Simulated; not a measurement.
Unnamed-code run on MgS (F-43m, 2 atoms in the cell): self-consistent single point.

Computed with LDA (PW92), PAW files made with PBE (plane waves; the unnamed code).

```yaml
crystal:
  lattice:
    - [0.00000, 2.83312, 2.83312]
    - [2.83312, 0.00000, 2.83312]
    - [2.83312, 2.83312, 0.00000]
  atoms:
    - { symbol: Mg, position: [0.00000, 0.00000, 0.00000] }
    - { symbol: S, position: [0.75000, 0.75000, 0.75000] }
```

Reference input (self-consistent single point, DFT, PBEsol, plane waves, PAW files made with PBE): kpoints.mp_grid.grid = 10 10 10; hamiltonian.xc = pbesol; hamiltonian.pseudopotentials = {kind: paw} (an earlier, softer set of the program's PAW files); scf.occupations.method = fixed. This run's input differs from it in these lines:

Unnamed-code input:
```diff
@@ -11,3 +11,3 @@
 hamiltonian:
-  xc: pbesol
+  xc: lda
   pseudopotentials: { paw: { folder: ./paw }, kind: paw }
```

Output (repeated stretches shortened):

```
SCF iter   1: F=—  HF=-2774.143145 eV  |F-HF|=—  |Δ(HF+E_count)|=         —  Δρ=3.35e-2  dr2=5.37e-1  ethr=3.10e-3  ⟨swp⟩=5.1  Hψ=3152  notcnv=0  defer=88
all-band conjugate gradients solve this SCF's bands
preconditioner: auto → none
SCF iter   2: F=—  HF=-2773.997044 eV  |F-HF|=—  |Δ(HF+E_count)|=   1.46e-1  Δρ=1.37e-2  dr2=6.34e-2  ethr=3.10e-3  ⟨swp⟩=3.0  Hψ=1339  notcnv=0  defer=86
SCF iter   3: F=—  HF=-2773.991588 eV  |F-HF|=—  |Δ(HF+E_count)|=   5.46e-3  Δρ=3.67e-3  dr2=7.71e-3  ethr=3.96e-4  ⟨swp⟩=2.8  Hψ=943  notcnv=0  defer=88
SCF iter   4: F=—  HF=-2773.991193 eV  |F-HF|=—  |Δ(HF+E_count)|=   3.94e-4  Δρ=7.07e-4  dr2=1.50e-4  ethr=4.82e-5  ⟨swp⟩=2.0  Hψ=792  notcnv=0  defer=90
SCF iter   5: F=—  HF=-2773.991293 eV  |F-HF|=—  |Δ(HF+E_count)|=   9.99e-5  Δρ=1.17e-4  dr2=4.56e-6  ethr=9.35e-7  ⟨swp⟩=2.1  Hψ=803  notcnv=0  defer=90
SCF iter   6: F=—  HF=-2773.991296 eV  |F-HF|=—  |Δ(HF+E_count)|=   2.85e-6  Δρ=8.90e-6  dr2=2.68e-8  ethr=6.25e-10  ⟨swp⟩=6.5  Hψ=3560  notcnv=0
SCF iter   7: F=-2773.991296 eV  HF=-2773.991296 eV  |F-HF|=9.66e-10  |Δ(HF+E_count)|=   1.03e-9  Δρ=1.47e-6  dr2=1.16e-9  ethr=1.67e-10  ⟨swp⟩=2.5  Hψ=1935  notcnv=0
SCF 1 converged in 7 iterations: F = -2773.991296 eV  dr2 = 1.16e-9
Free energy (F): -2773.991296 eV
Internal energy: -2773.991296 eV  (E = F + TS)
E sigma→0 (E₀):  -2773.991296 eV
Fermi energy:    2.878182 eV
--- Forces (eV/Å), atoms counted from 1 ---
  atom   1  Mg    -0.00000000     0.00000000    -0.00000000
  atom   2  S      0.00000000    -0.00000000     0.00000000
--- Stress (GPa, compression-positive) ---
       -2.190648       0.000000      -0.000000
        0.000000      -2.190648       0.000000
       -0.000000       0.000000      -2.190648
  P = ⅓ Tr σ = -2.1906 GPa (-21.906 kbar)
  The stress holds the Pulay correction. Without it, at fixed plane waves, as pw.x and ABINIT print it: P = -2.2098 GPa
```

The run converged in 7 iterations. Against the reference run the pressure goes from -0.44 to -2.19 GPa and the gap on the mesh goes from 3.283 to 3.173 eV.

The starting cell comes from a database of computed structures (which also holds hypothetical and non-ambient phases and stackings), without a prior relaxation at this level. The unnamed code's pressure includes its estimate of the finite-basis (Pulay) stress.
